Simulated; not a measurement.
Effect of P on a Al site (antisite) on AlP

The reference is a 16-atom supercell of AlP in the zinc blende structure (space group F-43m, No. 216; a = 5.4786 Å) at its relaxed geometry.

Perturbation: a neutral P on a Al site (antisite), atoms relaxed at fixed cell, starting from a slightly rattled geometry.

Calculations: r2SCAN/PAW, no spin-orbit coupling. k-mesh 4×4×4 (Γ-centred); smearing 0.01 eV (Fermi–Dirac).

The pressure goes from zero to -0.4 GPa and the largest displacement of a host atom from its site in the perfect cell is 0.02 Å.

Final structure:

```
CELL_PARAMETERS angstrom
      0.00000     5.47862     5.47862
      5.47862     0.00000     5.47862
      5.47862     5.47862     0.00000
ATOMIC_POSITIONS crystal
  P  0.12627 0.12527 0.12562
  P  0.12623 0.12536 0.62231
  P  0.12621 0.62231 0.12555
  P  0.12575 0.62440 0.62477
  P  0.62330 0.12532 0.12559
  P  0.62526 0.12476 0.62489
  P  0.62536 0.62447 0.12517
  P  0.62536 0.62448 0.62475
  P  0.00055 0.99955 0.99969
  Al 0.99957 0.99875 0.50059
  Al 0.99967 0.50025 0.99910
  Al 0.99966 0.50036 0.50060
  Al 0.50127 0.99878 0.99923
  Al 0.50121 0.99879 0.50059
  Al 0.50123 0.50037 0.99909
  Al 0.50051 0.49944 0.49992
```

Cost of the whole job for the changed cell (relaxation, final SCF and bands): around 12 core-minutes (rough).

The magnetic state is the one reached from the starting moments; the real material's order can differ, and small cells can't hold many antiferromagnetic ones. In so small a cell the defect repeats every few ångströms: this is an ordered compound, not a dilute defect. A case with no gap was solved on a k-mesh chosen for an insulator, which is coarse for it. Starting moments died away, wholly or in part, for P on a Al site (antisite); another magnetic solution may exist. The defect cell is spin-polarised and ends with 0.0 μB.
